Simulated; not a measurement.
**Convergence study of the k-point mesh for Hf (P-3m1, 2 atoms in the cell)**

```xyz
2
Lattice="1.6030 -2.7764 0.0000 1.6030 2.7764 0.0000 0.0000 0.0000 5.0752" Properties=species:S:1:pos:R:3 pbc="T T T"
Hf     1.6030     0.9255     1.3188
Hf     1.6030    -0.9255     3.8064
```

Level of theory: PBE (plane waves, PAW).

Base settings: basis.ecutwfc = 420 eV; kpoints.mp_grid.grid = 12 12 7; hamiltonian.xc = pbe; hamiltonian.pseudopotentials = {kind: paw} (the program's default PAW files); scf.occupations.method = fermi_dirac; scf.occupations.width = 0.1 eV.

The second cell is the first with its lattice scaled by 0.98.

Only quantities that move along the ladder and can be compared are tabulated.

The count of work is k-points × plane waves × bands × iterations; it is no time. 

The starting cell has typed, rounded lattice constants, without a prior relaxation at this level. Its lattice was rescaled by up to half a per cent. One atom was moved a little off its site on purpose. The program's pressure includes its estimate of the finite-basis (Pulay) stress.

```csv
kpoints.mp_grid.grid,free energy less the last step's (meV/atom),energy of the compressed cell less the first (meV/atom),pressure (GPa),largest difference of a force vector from the last step's (eV/Å),count of work / last
2 2 1,-457.74,5.36,-1.91,0.090,0.00092
2 2 2,-398.76,-55.16,-8.55,0.321,0.0016
3 3 2,-22.47,22.08,-0.73,0.061,0.0024
4 4 2,31.42,25.47,-0.45,0.117,0.0028
4 4 3,18.51,32.58,0.34,0.017,0.0036
5 5 3,-3.81,24.03,-0.54,0.027,0.0042
6 6 3,17.62,32.39,0.44,0.011,0.0069
6 6 4,7.73,28.34,0.05,0.033,0.0083
7 7 4,0.06,28.60,0.00,0.001,0.0097
8 8 4,-4.19,26.04,-0.29,0.007,0.014
8 8 5,-1.13,27.80,-0.09,0.004,0.016
9 9 5,-0.57,26.79,-0.17,0.005,0.020
10 10 6,0.52,27.84,-0.06,0.003,0.025
11 11 6,-0.08,28.05,-0.04,0.001,0.029
12 12 7,0.06,27.74,-0.08,0.002,0.039
14 14 8,0.02,27.56,-0.09,0.000,0.058
15 15 9,0.01,27.56,-0.09,0.001,0.073
17 17 9,-0.08,27.61,-0.09,0.000,0.090
19 19 10,0.00,27.59,-0.09,0.000,0.12
21 21 12,0.01,27.63,-0.09,0.000,0.18
23 23 13,-0.01,27.61,-0.09,0.000,0.23
26 26 14,0.00,27.62,-0.09,0.000,0.31
28 28 16,0.00,27.62,-0.09,0.000,0.41
31 31 17,0.00,27.61,-0.09,0.000,0.52
35 35 19,0.00,27.61,-0.09,0.000,0.73
39 39 21,0.00,27.61,-0.09,0.000,1.0
```

Coarsest kpoints.mp_grid.grid that holds the energy of the compressed cell less the first within 0.5 meV/atom of the last step, with all finer ones: 10 10 6, at 0.025 of the last step's count of work; the step before is off by 0.83 meV/atom.

Coarsest kpoints.mp_grid.grid that holds the forces within 0.005 eV/Å of the last step, with all finer ones: 8 8 5, at 0.016 of the last step's count of work; the step before is off by 0.007 eV/Å.

Coarsest kpoints.mp_grid.grid that holds the pressure within 1 GPa of the last step, with all finer ones: 3 3 2, at 0.0024 of the last step's count of work; the step before is off by 8.5 GPa.

The energy difference between the two cells stays within 1 meV/atom of the last step's from 8 8 5 on, the total only from 9 9 5 on: much of the error is common to both cells and cancels.

Keys are those of the program.
